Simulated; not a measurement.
# Ca, point defects

Take a 12-atom supercell of Ca in the fcc (Cu type) structure (space group Fm-3m, No. 225; a = 5.527 Å) at its relaxed geometry as the base.

One neutral defect a cell, atoms relaxed at fixed cell.

Level of theory: Kohn–Sham DFT with the PBE functional, run with PAW and 420 eV plane waves, without spin-orbit coupling.

| case | pressure | largest displacement of a host atom from its site in the perfect cell |
|---|---|---|
| perfect supercell | 0.0 GPa | – |
| K on a Ca site | 0.6 GPa | 0.06 Å |
| Sc on a Ca site | ___ | ___ |
| H interstitial (started 2.39 Å from the nearest host atom), symmetric start | 0.0 GPa | 0.16 Å |
| H interstitial (started 2.76 Å from the nearest host atom) | -0.4 GPa | 0.06 Å |
| Li interstitial (started 2.76 Å from the nearest host atom) | 1.2 GPa | 0.18 Å |

Problem. Some entries are withheld; estimate them.

Solution. 
- Sc on a Ca site, pressure: -0.8 GPa
- Sc on a Ca site, largest displacement of a host atom from its site in the perfect cell: 0.09 Å

In so small a cell the defect repeats every few ångströms: this is an ordered compound, not a dilute defect. Defects with a symmetric start kept the site's symmetry and may sit on a saddle; the others started slightly shaken. The final runs are not spin-polarised.
